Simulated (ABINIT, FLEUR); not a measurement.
A FLEUR input for a self-consistent single point of NaCuO₂ (C2/m, 4 atoms in the cell) (DFT, PBEsol, all-electron FLAPW (FLEUR), scalar-relativistic valence):

Input of the input generator:

```
NaCuO2 FLAPW
&input film=f /
3.1565230000 -1.3606400000 -0.0000000000
3.1565230000 1.3606400000 -0.0000000000
-3.0497600000 -0.0000000000 5.1879360000
1.8897261246
1.0 1.0 1.0

4
11 0.0000000000 0.0000000000 0.5000000000
29 0.0000000000 0.0000000000 0.0000000000
8 0.5690400000 0.5690400000 0.2280400000
8 0.4309600000 0.4309600000 0.7719600000

&comp jspins=1 /
&exco xctyp='PBEs' /
&kpt div1=11 div2=11 div3=5 /
&end /
```

```xml
<?xml version="1.0" encoding="UTF-8" standalone="no"?>
<fleurInput fleurInputVersion="0.39">
   <comment>
      NaCuO2 FLAPW                                                                                        
   </comment>
   <calculationSetup>
      <cutoffs Kmax="4.8" Gmax="14.4" GmaxXC="14.4" numbands="0"/>
      <scfLoop itmax="80" minDistance="0.00001" maxIterBroyd="15" imix="Anderson" alpha="0.05" precondParam="0.0" spinf="2.0"/>
      <coreElectrons ctail="T" frcor="F" kcrel="0" coretail_lmax="0"/>
      <xcFunctional name="PBEs" relativisticCorrections="F"/>
      <magnetism jspins="1"/>
      <soc l_soc="F" theta="0.0" phi="0.0" spav="F"/>
      <expertModes spex="0" secvar="F"/>
      <geometryOptimization l_f="T" forcealpha="1.0" forcemix="BFGS" epsdisp="0.00001" epsforce="0.00001"/>
      <ldaU l_linMix="F" mixParam="0.05" spinf="1.0"/>
   </calculationSetup>
   <cell>
      <bzIntegration valenceElectrons="32.0" mode="hist" fermiSmearingEnergy="0.00036749">
         <kPointListSelection listName="default-1"/>
         <!-- k-points included here -->
         <xi:include xmlns:xi="http://www.w3.org/2001/XInclude" href="kpts.xml"> </xi:include>
      </bzIntegration>
      <!-- symmetry operations included here -->
      <xi:include xmlns:xi="http://www.w3.org/2001/XInclude" href="sym.xml"> </xi:include>
      <bulkLattice scale="1.0">
         <bravaisMatrix>
            <row-1>    5.9649639760007656    -2.5712369541757440     0.0000000000000000</row-1>
            <row-2>    5.9649639760007656     2.5712369541757440     0.0000000000000000</row-2>
            <row-3>   -5.7632111457600956     0.0000000000000000     9.8037781919528246</row-3>
         </bravaisMatrix>
      </bulkLattice>
   </cell>
   <atomSpecies>
      <species name="Sodium (Na)" element="Na" atomicNumber="11">
         <mtSphere radius="2.35" gridPoints="829" logIncrement="0.014"/>
         <atomicCutoffs lmax="10" lnonsphr="8"/>
         <electronConfig flipSpins="F">
            <coreConfig>(1s1/2)</coreConfig>
            <valenceConfig>(2s1/2) (2p1/2) (2p3/2) (3s1/2)</valenceConfig>
            <stateOccupation state="(3s1/2)" spinUp="0.5" spinDown="0.5"/>
         </electronConfig>
         <energyParameters s="3" p="3" d="3" f="4"/>
         <lo type="SCLO" l="0" n="2" eDeriv="0"/>
         <lo type="SCLO" l="1" n="2" eDeriv="0"/>
      </species>
      <species name="Copper (Cu)" element="Cu" atomicNumber="29">
         <mtSphere radius="2.01" gridPoints="707" logIncrement="0.017"/>
         <atomicCutoffs lmax="8" lnonsphr="6"/>
         <electronConfig flipSpins="F">
            <coreConfig>(1s1/2) (2s1/2) (2p1/2) (2p3/2) (3s1/2) (3p1/2) (3p3/2)</coreConfig>
            <valenceConfig>(4s1/2) (3d3/2) (3d5/2)</valenceConfig>
            <stateOccupation state="(4s1/2)" spinUp="0.5" spinDown="0.5"/>
         </electronConfig>
         <energyParameters s="4" p="4" d="3" f="4"/>
         <lo type="HELO" l="2" n="4" eDeriv="0"/>
      </species>
      <species name="Oxygen (O)" element="O" atomicNumber="8">
         <mtSphere radius="1.13" gridPoints="401" logIncrement="0.026"/>
         <atomicCutoffs lmax="6" lnonsphr="4"/>
         <electronConfig flipSpins="F">
            <coreConfig>(1s1/2)</coreConfig>
            <valenceConfig>(2s1/2) (2p1/2) (2p3/2)</valenceConfig>
            <stateOccupation state="(2p1/2)" spinUp="0.6666666666667" spinDown="0.6666666666667"/>
            <stateOccupation state="(2p3/2)" spinUp="1.3333333333333" spinDown="1.3333333333333"/>
         </electronConfig>
         <energyParameters s="2" p="2" d="3" f="4"/>
      </species>
   </atomSpecies>
   <atomGroups>
      <atomGroup species="Sodium (Na)">
         <relPos label="                   1">.0000000000 .0000000000 1.000/2.000</relPos>
         <force calculate="T" relaxXYZ="TTT"/>
      </atomGroup>
      <atomGroup species="Copper (Cu)">
         <relPos label="                   2">.0000000000 .0000000000 .0000000000</relPos>
         <force calculate="T" relaxXYZ="TTT"/>
      </atomGroup>
      <atomGroup species="Oxygen (O)">
         <relPos label="                   3">-.4309600000 -.4309600000 .2280400000</relPos>
         <relPos label="                   4">.4309600000 .4309600000 -.2280400000</relPos>
         <force calculate="T" relaxXYZ="TTT"/>
      </atomGroup>
   </atomGroups>
   <output dos="F" band="F" slice="F">
      <checks vchk="F" cdinf="F"/>
      <bandDOS minEnergy="-.5*Htr" maxEnergy="0.5*Htr" sigma="0.015" storeEVData="T"/>
      <vacuumDOS vacdos="F" integ="F" star="F" nstars="0" locx1="0.0" locy1="0.0" locx2="0.0" locy2="0.0" nstm="0" tworkf="0.0"/>
      <unfoldingBand unfoldBand="F" supercellX="1" supercellY="1" supercellZ="1"/>
      <plotting iplot="0" polar="F">
         <plot TwoD="T" vec1="  1.0  0.0  0.0" vec2="  0.0  1.0  0.0" vec3="  0.0  0.0  1.0" zero="  0.0  0.0  0.0" file="plot"/>
      </plotting>
      <chargeDensitySlicing numkpt="0" minEigenval="0.0" maxEigenval="0.0" nnne="0" pallst="F"/>
      <specialOutput eonly="F"/>
      <magneticCircularDichroism mcd="F" energyLo="-10.0" energyUp="0.0"/>
   </output>
  <!-- We include the file relax.xml here to enable relaxations (see documentation) -->
  <xi:include xmlns:xi="http://www.w3.org/2001/XInclude" href="relax.xml"> <xi:fallback/> </xi:include>
</fleurInput>
```

Problem. Translate this input to ABINIT.

Solution. This is the input that was run; spellings and numerical settings could be chosen otherwise.

```
# NaCuO2, JTH v2.0 PBE PAW
pp_dirpath "./"
pseudos "Na.GGA_PBE-JTH.xml, Cu.GGA_PBE-JTH.xml, O.GGA_PBE-JTH.xml"
acell 6.4955411407 6.4955411407 11.3722763575
rprim
         0.9183167109   -0.3958464581   -0.0000000000
         0.9183167109    0.3958464581   -0.0000000000
        -0.5067772682   -0.0000000000    0.8620770270
natom 4
ntypat 3
znucl 11 29 8
typat 1 2 3 3
xcart
        -1.5248800000   -0.0000000000    2.5939680000
         0.0000000000    0.0000000000    0.0000000000
         2.8969084254   -0.0000000000    1.1830569254
         0.3663775746   -0.0000000000    4.0048790746
      Angstrom
ecut 60 Ry
pawecutdg 120 Ry
pawxcdev 0
ixc -116133
occopt 3
tsmear 0.01 eV
nband 27
kptopt 1
ngkpt 11 11 5
nshiftk 1
shiftk 0 0 0
nstep 60
toldfe 1.0e-09
prtwf 0
prtden 0
prtvol 1
```

Basis settings and potentials, where a program has them, do not carry over. This input uses DFT, PBEsol, plane waves, PAW (JTH v2.0 PBE PAW, files made for PBE).

The starting cell comes from a database of computed structures (which also holds hypothetical and non-ambient phases and stackings), without a prior relaxation at this level. Its lattice was rescaled by a random factor within 2.5 % of one.
